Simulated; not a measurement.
H on the 1x1 (10-10) surface of wurtzite ZnO (cut with top plane O + Zn), one in a 2x1 cell, started at the site 'top O'

Host crystal: wurtzite ZnO, with a band gap (PBE, scalar-relativistic without spin-orbit coupling).

Computed with PBE (plane waves to 420 eV, PAW).

Model: 33-atom slab, 9.4 Å thick at the start under the adsorbate (thin: gaps and levels are the slab's own), 3x4x1 mesh, Fermi-Dirac 0.01 eV, dipole correction, 16 atoms held, the rest relaxed; start symmetry kept, larger cells not searched; spin-polarised, no spin-orbit, no U, no dispersion correction. The starting moment vanished. At the end it is bonded to O. In PBE it is, or lies within 0.03 eV of, the lowest of the starts that converged.

```json
{
 "adsorption energy against ½ H2(g)": "-0.006 eV",
 "change_of_the_step_from_the_bottom_to_the_top_vacuum_level_against_the_clean_slab": "-1.62 eV",
 "energy_released_by_relaxation": "0.61 eV",
 "height of the binding atom over the mean of the host atoms within 0.3 Å of the top one": "0.908 Å",
 "magnetic_moment_of_the_cell": "0.00 μB",
 "nearest_host_atoms_of_the_binding_atom": "O at 0.98 Å, Zn at 2.56 Å, Zn at 2.63 Å",
 "largest_move_of_a_host_atom": "0.21 Å",
 "cost": "roughly 18 core-minutes"
}
```

A negative adsorption energy means that the adsorbate is more stable on the surface than in its reference. Here it is too close to zero for its sign to count: the cell has an odd number of electrons and no moment, so a band is partly filled, and the 3x4x1 mesh samples that coarsely.
